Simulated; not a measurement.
Slab thickness and the (110) surface of NiAl: the same face, mesh and vacuum, all atoms relaxed in the 1x1 cell under the symmetry of the ideal cut; the real face may buckle or reconstruct.

Level of theory: PBE (plane waves to 420 eV, PAW).

```csv
atoms,thickness (Å),γ (J/m²),"work function, top face (eV)",rough cost
4,2.2,(withheld),(withheld),roughly 80 core-seconds
6,4.3,1.57,(withheld),around 2.5 core-minutes (rough)
8,6.3,1.57,4.73,around 2.9 core-minutes (rough)
10,8.3,1.57,4.74,about 5 core-minutes (a rough figure)
12,10.4,1.57,4.76,roughly 7 core-minutes
14,12.4,1.58,4.75,very roughly 5 core-minutes
24,22.7,1.57,4.75,about 22 core-minutes (a rough figure)
```

### Question
Some entries are withheld; supply them.

### Answer

- 4, γ (J/m²): 1.62
- 4, work function, top face (eV): 4.77
- 6, work function, top face (eV): 4.72

### Question
From which thickness on does the surface energy stay within 0.03 J/m² of the thickest slab's?

### Answer
from 6 atoms on.
